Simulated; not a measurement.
Take BAsO4 (space group I-4, No. 82; a = 4.511 Å, c = 6.799 Å) as the base.

Computed with PBEsol (plane waves to 420 eV, PAW, spin-orbit coupling left out).

Before the change:

| Quantity | Result |
|---|---|
| Gap between the host's bands | 4.59 eV |
| Gap character | indirect, N → Γ |

Perturbation: hole doping at 5.0×10^21 cm⁻³ (0.346 per cell), with a uniform compensating background and a 300 K Fermi–Dirac width. The cell is held fixed, the atoms are relaxed, and spin polarisation is left out.

Q: Predict the new gap between the host's bands, Fermi level from band edge and gap character.

A: The gap between the host's bands grows by 0.03 eV, from 4.59 eV to 4.62 eV; the Fermi level relative to the doped band's edge (positive inside the band; to 0.05 eV) comes out as +0.10 eV; the gap character stays indirect, N → Γ.

Carriers are added with a uniform compensating background; total energy and stress of such cells depend on the potential's zero and are not compared; many-body gap narrowing is missing at this level. Whether these cells are dynamically stable was not tested.

The program is a quantum-chemistry and plane-wave code.
